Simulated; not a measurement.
This input is the reference run, PbTe in the rock salt structure (space group Fm-3m, No. 225), computed with PBE (PAW, without spin-orbit coupling):

Input:
```yaml
crystal:
  lattice:
    - [0, 3.2845082894, 3.2845082894]
    - [3.2845082894, 0, 3.2845082894]
    - [3.2845082894, 3.2845082894, 0]
  atoms:
    - { symbol: Te, position: [0, 0, 0] }
    - { symbol: Pb, position: [0.5, 0.5, 0.5] }
basis: { ecutwfc: 420, ecutrho_ratio: 4, xc_grid: 2, fft_grid_basis: typed }
kpoints: { mp_grid: { grid: [9, 9, 9] } }
hamiltonian:
  xc: pbe
  dispersion: none
  pseudopotentials: { kind: paw }
scf: { occupations: { method: fermi_dirac, width: 0.05 }, convergence: { dr2_threshold: 0.0000000002 } }
output: { forces: true, stress: true }
```

Q: Write the input for this change: a pure shear with ε_xy = ε_yx = -0.0107, atoms relaxed at fixed cell.

A: 
Input:
```yaml
crystal:
  lattice:
    - [-0.0351442387, 3.2845082894, 3.2845082894]
    - [3.2845082894, -0.0351442387, 3.2845082894]
    - [3.2493640507, 3.2493640507, 0]
  atoms:
    - { symbol: Te, position: [0, 0, 0] }
    - { symbol: Pb, position: [0.5, 0.5, 0.5] }
basis: { ecutwfc: 420, ecutrho_ratio: 4, xc_grid: 2, fft_grid_basis: typed }
kpoints: { mp_grid: { grid: [9, 9, 9] } }
hamiltonian:
  xc: pbe
  dispersion: none
  pseudopotentials: { kind: paw }
scf: { occupations: { method: fermi_dirac, width: 0.05 }, convergence: { dr2_threshold: 0.0000000002 } }
relax: { f_tol: 0.005, max_steps: 50 }
output: { forces: true, stress: true }
checkpoint: { write: state.ck, write_every: 1000 }
```
This is the input that was run.

The cells carry an imposed strain or load. Stability against distortions was not tested.
